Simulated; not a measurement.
A structure of wurtzite GaN, (10-10) cell, strained to SiC -2.0% (held in plane at the lattice of SiC strained by -2 %) off equilibrium:

```xyz
8
Lattice="3.0301 0.0000 0.0000 0.0000 4.9727 0.0000 0.0000 0.0000 5.7982" Properties=species:S:1:pos:R:3 pbc="T T T"
Ga     0.0000     0.0000     0.0000
N      0.0000     1.8698     0.0000
Ga     1.5151     2.4864     0.9664
N      1.5151     4.3561     0.9664
Ga     1.5151     0.0000     2.8991
N      1.5151     1.8698     2.8991
Ga     0.0000     2.4864     3.8654
N      0.0000     4.3561     3.8654
```

The numbers are results of PBE (plane waves to 420 eV, PAW), not measurements. Scalar-relativistic, without spin–orbit coupling. Its k-point mesh 10×6×6, Fermi–Dirac width 0.01 eV.

Problem. What forces act on the atoms (eV/Å, in the order given), and what is the pressure?

Solution. 
| atom | Fx | Fy | Fz |
|---|---|---|---|
| Ga1 | 0.000 | -0.606 | -0.768 |
| N2 | 0.000 | 0.606 | -0.914 |
| Ga3 | 0.000 | -0.606 | 0.768 |
| N4 | 0.000 | 0.606 | 0.914 |
| Ga5 | 0.000 | -0.606 | -0.768 |
| N6 | 0.000 | 0.606 | -0.914 |
| Ga7 | 0.000 | -0.606 | 0.768 |
| N8 | 0.000 | 0.606 | 0.914 |

Pressure: 16.78 GPa.
